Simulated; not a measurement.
The parent structure is GaCuSe$_{2}$ in the chalcopyrite structure (space group I-42d, No. 122; a = 5.672 Å, c = 11.263 Å). Axes: x, y, z lie along a, b, c of the conventional cell.

Calculations: Kohn–Sham DFT with the PBE functional, run with PAW and 420 eV plane waves, spin-orbit coupling left out.

Before the change:

| Property | Value |
|---|---|
| Pressure | 0.0 GPa |
| Shortest interatomic distance | 243.0 pm |

Perturbation: strain tensor (xx, yy, zz, yz, xz, xy) = (−0.61, −1.70, −0.07, +1.07, +1.23, −0.05) %; the atoms relax in the strained cell.

Problem. Predict the new pressure.

Solution. The pressure (mean of the normal stresses, compression positive) goes from zero to 1.5 GPa.

Problem. How does this affect the energy relative to the base?

Solution. The energy increases by 5.8 meV/atom.

Problem. What does the calculation give for the largest internal atomic displacement after the change?

Solution. The largest internal atomic displacement comes out as 0.029 Å.

Problem. What does the calculation give for the shortest interatomic distance after the change?

Solution. The shortest interatomic distance falls by 2.6 pm (243.0 pm → 240.4 pm).

No phonon test of stability was made. The final runs are not spin-polarised.
